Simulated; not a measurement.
Base system: GeSe in the GeS type structure (space group Pnma, No. 62; layered, stacked along the Cartesian x axis).

```
GeSe
1.0
   10.96143     0.00000     0.00000
    0.00000     3.87567     0.00000
    0.00000     0.00000     4.43211
Ge Se
4 4
Cartesian
  1.35084   0.96892   0.50476
  4.12987   2.90675   2.72082
  9.61059   2.90675   3.92735
  6.83155   0.96892   1.71129
  9.36662   0.96892   2.20940
  7.07552   2.90675   4.42546
  1.59481   2.90675   2.22271
  3.88591   0.96892   0.00665
```

Levels (PAW): PBE-D3(BJ) (420 eV, no SOC); PBE+SOC (420 eV, noncollinear with spin-orbit coupling).

The geometry is relaxed with PBE-D3(BJ).

| Item | Result |
|---|---|
| PBE-D3(BJ) lowest conduction level above the VBM at special points | Γ 0.73 eV; Y 1.11 eV; Z 1.24 eV; U 1.29 eV |
| PBE-D3(BJ) smallest direct gap | 0.93 eV |
| PBE-D3(BJ) gap character | indirect, Γ–Z (67 % along) → Γ–Z (17 % along) |

How does going to PBE+SOC change the lowest conduction level above the VBM at special points, smallest direct gap and gap character?

The lowest conduction level above the VBM at special points goes from Γ 0.73 eV; Y 1.11 eV; Z 1.24 eV; U 1.29 eV to Γ 0.71 eV; Y 1.09 eV; Z 1.22 eV; U 1.26 eV; the smallest direct gap drops by 0.02 eV (0.93 eV → 0.91 eV); the gap character remains indirect, Γ–Z (67 % along) → Γ–Z (17 % along).

Single points use the geometry relaxed with PBE-D3(BJ). Differences between runs with and without spin-orbit coupling are approximate. Whether these cells are dynamically stable was not tested. The D3 term's C6 switches between coordination references near this geometry, which can add small steps to energies.
